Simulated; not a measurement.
Step 2 of the relaxation of Sb on the N site in wurtzite GaN, charge +1: positions (Å) and forces (eV/Å). Computed with PBE, PAW (plane waves to 420 eV). 2×2×2 shifted k-points, spin-polarised from a moment of 1 μB. The relaxation began from the geometry relaxed at the charge before, with small random moves. Other starts of this defect can end lower.

```
96
Lattice="9.6554 0.0000 0.0000 0.0000 11.1491 0.0000 0.0000 0.0000 10.4862" Properties=species:S:1:pos:R:3:forces:R:3 pbc="T T T"
Ga    -0.0009     1.8861     5.2138    0.1369   -0.2277   -0.0547
Ga     0.0075     4.1409     2.8036   -0.0472    0.0173   -0.2189
Ga     1.9306     0.6885     2.8000    0.0547    0.0222    0.1222
Ga     1.6514     4.6850     5.2813    0.1896    0.1653    0.0229
Sb     0.0052     1.9016     1.9066    0.0008   -0.0954   -0.0878
N      0.0175     3.8020     4.7122   -0.3299    0.0544    0.1162
N      1.6826     0.8784     4.7241   -0.2859    0.2433   -0.3125
N      1.6737     4.7582     1.9878   -0.2742   -0.0747   -0.2444
Ga    -0.0020     1.8777     9.9690   -0.0359   -0.2556    0.0189
Ga     0.0009     3.7837     7.7605    0.0017    0.1340    0.0906
Ga     1.6534     0.8976     7.7625    0.1090    0.0150   -0.0905
Ga     1.6220     4.6711    10.4742   -0.3234   -0.0369    0.0106
N      0.0020     1.8657     7.2147   -0.0194   -0.0204   -0.0715
N     -0.0111     3.8036     9.7189    0.3106    0.0766   -0.1134
N      1.6911     0.8946     9.7105   -0.4715   -0.0852    0.0352
N      1.6476     4.6777     7.2231   -0.0049   -0.0432    0.0412
Ga     0.0041     7.4351     5.2484    0.0096   -0.0228    0.0298
Ga     0.0119     9.3054     2.6297   -0.1442   -0.4049   -0.0287
Ga     1.6457     6.5807     2.6248    0.0414    0.2315    0.1059
Ga     1.6197    10.1634     5.2820    0.0027   -0.2206    0.0600
N      0.0042     7.4380     1.9781   -0.0069    0.2270    0.0976
N      0.0059     9.2922     4.5881   -0.0273    0.0375    0.1384
N      1.6225     6.5301     4.6010   -0.0430   -0.0485   -0.0378
N      1.6698    10.1038     1.9854    0.1451    0.3204   -0.2792
Ga     0.0003     7.4452    10.4965   -0.0329   -0.0342   -0.0159
Ga    -0.0005     9.2751     7.8846    0.0406    0.0281   -0.0149
Ga     1.6154     6.5239     7.8816    0.0329    0.0421   -0.0754
Ga     1.6361    10.2222    10.4630   -0.2411   -0.0843    0.0865
N      0.0014     7.4320     7.2224   -0.0057   -0.0420   -0.0244
N     -0.0034     9.2989     9.8506    0.1477    0.1678    0.1429
N      1.6091     6.5297     9.8432    0.0475   -0.0553    0.0683
N      1.6158    10.1768     7.2244   -0.0441   -0.0237    0.0206
Ga     3.2546     1.8832     5.2800    0.1214    0.1141    0.0565
Ga     3.1985     3.7333     2.6211    0.3030   -0.0668    0.1474
Ga     4.8328     0.9240     2.6331   -0.2502   -0.1990    0.0435
Ga     4.8250     4.6454     5.2460    0.0327    0.0310    0.0996
N      3.2674     1.8643     1.9550   -0.3406   -0.1478    0.2231
N      3.2186     3.7195     4.5960   -0.0220   -0.0653   -0.0652
N      4.8299     0.9265     4.5963    0.0092    0.0479   -0.0187
N      4.8293     4.6255     1.9777   -0.0061   -0.1329    0.0756
Ga     3.2041     1.8378    10.4609    0.2347    0.3511   -0.0382
Ga     3.2275     3.7264     7.8849    0.0157    0.0899    0.0410
Ga     4.8306     0.9319     7.8843   -0.0371   -0.0574   -0.0242
Ga     4.8328     4.6374    10.4968    0.0165    0.0209   -0.0031
N      3.2484     1.8865     7.2256    0.0021   -0.1092   -0.0362
N      3.2125     3.7227     9.8601    0.0506   -0.2129    0.0015
N      4.8283     0.9276     9.8512   -0.0764   -0.0489   -0.0660
N      4.8322     4.6437     7.2247   -0.0208   -0.0381   -0.0664
Ga     3.2359     7.4261     5.2625   -0.0149    0.0481    0.0301
Ga     3.2781     9.2252     2.6339    0.0538   -0.1233    0.0520
Ga     4.8302     6.4641     2.6280    0.0064   -0.0226    0.0485
Ga     4.8264    10.2218     5.2590    0.0482   -0.0523    0.0354
N      3.2653     7.4186     1.9648    0.0106    0.0268   -0.0066
N      3.2381     9.2780     4.6031   -0.0125    0.0163   -0.0239
N      4.8281     6.4944     4.6038    0.0542   -0.0147   -0.0547
N      4.8297    10.2237     1.9771   -0.0197    0.1095    0.0042
Ga     3.2306     7.4279    10.4827    0.0497    0.0146   -0.0341
Ga     3.2369     9.2812     7.8758   -0.0202   -0.0262    0.0114
Ga     4.8290     6.4938     7.8708    0.0179    0.0132    0.0237
Ga     4.8319    10.2196    10.4830   -0.0048   -0.0679    0.0060
N      3.2338     7.4333     7.2287   -0.0760   -0.0039   -0.0053
N      3.2315     9.2864     9.8435    0.0488   -0.0328   -0.0042
N      4.8296     6.4873     9.8387   -0.0185    0.0312    0.0261
N      4.8299    10.2265     7.2250    0.0082    0.1025    0.0098
Ga     6.3987     1.8868     5.2816    0.0318    0.0308   -0.0197
Ga     6.4369     3.7117     2.6385    0.1511    0.3837   -0.2752
Ga     7.7219     0.6917     2.7965   -0.0320   -0.0102    0.0588
Ga     7.9999     4.6965     5.2753    0.0941   -0.0404   -0.0193
N      6.3727     1.8631     1.9687    0.5962   -0.1506   -0.0771
N      6.4402     3.7212     4.5854    0.0081   -0.0513    0.2214
N      7.9963     0.8927     4.7090   -0.0113    0.0424   -0.1349
N      8.0075     4.7634     1.9683   -0.1346   -0.3099    0.2829
Ga     6.4390     1.8402    10.4545   -0.0301    0.3083    0.0808
Ga     6.4358     3.7301     7.8887   -0.0442    0.0261   -0.0022
Ga     8.0023     0.9029     7.7623   -0.0336   -0.1114   -0.0223
Ga     8.0646     4.6691    10.4889   -0.1772   -0.0587   -0.1866
N      6.4120     1.8834     7.2224   -0.0224   -0.0090   -0.0142
N      6.4446     3.7172     9.8553    0.1085   -0.0805    0.1379
N      7.9640     0.8810     9.7169    0.3953    0.1844   -0.0883
N      8.0110     4.6757     7.2179    0.0147   -0.0157   -0.0286
Ga     6.4238     7.4331     5.2637   -0.0195   -0.0325   -0.0341
Ga     6.3755     9.2245     2.6314    0.1417   -0.0320    0.0162
Ga     8.0139     6.5808     2.6236   -0.0226    0.2081    0.0144
Ga     8.0437    10.1581     5.2817    0.0193   -0.0406   -0.0358
N      6.3943     7.4214     1.9657   -0.0014   -0.0090   -0.0454
N      6.4232     9.2811     4.6005   -0.0068    0.0618   -0.0191
N      8.0387     6.5346     4.5940    0.0133   -0.0396    0.0371
N      7.9997    10.1144     1.9734   -0.1919    0.1777   -0.0006
Ga     6.4297     7.4270    10.4784   -0.0334   -0.0210    0.0279
Ga     6.4245     9.2838     7.8795    0.0046   -0.0810   -0.0340
Ga     8.0408     6.5219     7.8763    0.0136    0.0332    0.0517
Ga     8.0395    10.2295    10.4700   -0.0789   -0.2541   -0.0127
N      6.4277     7.4311     7.2248    0.0269    0.0654    0.0430
N      6.4240     9.2795     9.8418    0.1174    0.1168    0.0643
N      8.0471     6.5214     9.8457    0.0111    0.0378   -0.0356
N      8.0454    10.1756     7.2212   -0.0050    0.0675    0.0229
```

The cell's energy here lies 0.11 eV above the relaxed end, reached after 5 steps.
